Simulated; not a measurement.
**Migration barriers: interstitial In in silicon, charge state +1**

System: interstitial In in silicon (charge state +1). The numbers are results of PBE, PAW (plane waves to 420 eV), not measurements.

Settings: 216 host sites, the relaxed PBE lattice, one k-point at (0.250, 0.250, 0.250), smearing 0.01 eV, spin-restricted, no image-charge correction. Static, classical nuclei. The charge state is imposed; whether it is stable for some Fermi level was not computed. Sites that were not tried may lie lower.

Barriers: single points on a 2×2×2 k-point mesh shifted by half a step at the bands' geometries.

```
Route                                       Start site over the lowest site run (eV)  Hop (Å)  Forward barrier (eV)  Backward barrier (eV)                                 Neighbours at the start                  Neighbours at the saddle                        Saddle order  Forward, on the band's own sampling (eV)
------------------------------------------  ----------------------------------------  -------  --------------------  ---------------------  ------------------------------------------------------  ----------------------------------------  ----------------------------------  ----------------------------------------
a concerted move, in which Si travels most                                      0.00     1.41                  0.40                   0.40  In at 2.52; 3 Si at 2.61, 3 Si at 2.63, 3 Si at 3.00 Å  In at 2.53; 3 Si at 2.39, 3 Si at 2.99 Å  not checked, on a symmetry element                                      0.40
```

Paths come from nudged elastic bands with a climbing image.  A band can be held on a symmetry element, so unchecked saddle points there may be too high. A further band (a concerted move, in which In travels most, 2.48 Å) gave 1.19 eV forward on its own sampling, 1.19 eV above the lowest site run, and 1.17 eV forward on the denser mesh. It ends at a site 0.49 eV above the lowest, and the order of its saddle point was not checked.

The whole set of runs took very roughly 15 core-hours.
